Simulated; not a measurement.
# A computed series for Ge: response to strain and stress

Base system: Ge in the diamond structure (space group Fd-3m, No. 227; a = 5.700 Å). Axes: x, y, z lie along the cube axes.

Atoms relax in every strained cell; under biaxial strain the out-of-plane vector relaxes, under stress the whole cell.

Levels (PAW): PBE-D3(BJ) (420 eV, no spin-orbit coupling); r2SCAN (500 eV, no spin-orbit coupling); PBE+SOC (420 eV, with spin-orbit coupling).

Band gaps by level, all at the geometries relaxed with PBE-D3(BJ):

```csv
case,PBE-D3(BJ),r2SCAN,PBE+SOC
base,zero,0.23 eV,zero
"biaxial strain +2.41 %, plane normal [110]",zero,zero,zero
isotropic strain −0.89 %,0.07 eV,0.48 eV,zero
tensor shear ε_yz = −1.12 %,zero,0.10 eV,zero
"strain tensor (xx, yy, zz, yz, xz, xy) = (+1.54, +0.79, +1.73, +0.50, −0.14, +1.75) %",zero,zero,zero
5 GPa uniaxial compression along x,zero,zero,zero
tensor shear ε_yz = −2.55 %,zero,zero,zero
```

A biaxial case was relaxed in a doubled cell and then solved in the primitive one. Higher levels are single points at the geometry relaxed with the first level. Differences between runs with and without spin-orbit coupling are approximate. For a metal this mesh is rough: anisotropic stresses are uncertain by several tenths of a GPa, and small strain energies follow. Relaxations keep the symmetry that start and load share; stability was not tested. The base started in C2/m and relaxed to Fd-3m at this level. A zero or small gap at this level can be the functional's error rather than a property of the material.
